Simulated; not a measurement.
The reference is Ga$_{2}$O$_{3}$ in the corundum structure (space group R-3c, No. 167).

```xyz
10
Lattice="2.5002 1.4435 4.4829 -2.5002 1.4435 4.4829 0.0000 -2.8869 4.4829" Properties=species:S:1:pos:R:3 pbc="T T T"
Ga     0.0000     0.0000     8.6650
Ga     0.0000     0.0000     1.9407
Ga     0.0000     0.0000     4.7837
Ga     0.0000     0.0000    11.5081
O      0.7570     1.5758     5.6037
O     -1.7432    -0.1323     5.6037
O     -0.7570    -1.5758     7.8451
O     -0.9861     1.4435     7.8451
O      1.7432     0.1323     7.8451
O      0.9861    -1.4435     5.6037
```

Cartesian axes are those of the cell as printed.

Calculations: PBEsol, no SOC.

One thing is altered: uniaxial strain ε_zz = +1.50 %, all other strain components held at zero; the atoms relax in the strained cell.

**Question.** Predict the stress tensor and what it implies for the stiffness.

**Answer.** Stress of the strained cell less that of the base (GPa, compression positive):
```
  -1.85    0.00    0.00
   0.00   -1.85    0.00
   0.00    0.00   -5.06
```

Then −Δσ_ii/ε with ε = 0.0150 gives secant stiffness values (nonlinear terms included at this strain): C33 ≈ 338 GPa, C13 ≈ 123 GPa and C23 ≈ 123 GPa.

No phonon test of stability was made.
